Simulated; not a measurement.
Consider a (110) superlattice of 7 layers of GaN and 7 of TaN (both in the rock salt type), in-plane lattice that of GaN; the cell holds Ga7N14Ta7 (GaN and TaN held in this type, which need not be the stable form). TaN is a metal, and barriers are from its Fermi level to the edges of the other layer.

Calculation: PBE (plane waves to 420 eV, PAW). No spin–orbit coupling; the runs are not spin-polarised. Its k-point mesh 12×9×2, Fermi–Dirac width 0.05 eV.

### Question
Predict its period and band alignment.

### Answer
```
Quantity                                                                               Result
----------------------------------------------------------------------  ---------------------
period                                                                                22.23 Å
in-plane lattice vector                                                               3.018 Å
strain of bulk TaN held on this lattice, in plane and along the normal  -3.38 %, then +4.07 %
hole barrier (PBE)                                                                    1.68 eV
electron barrier (PBE)                                                               -1.27 eV
```

The negative electron barrier means that the Fermi level lies above GaN's conduction edge. Electrons then spill into the GaN layer, so these values belong to this thin superlattice and aren't the barriers of a junction between thick layers. PBE also makes the gap of GaN too small (0.41 eV here), which shifts the barriers.
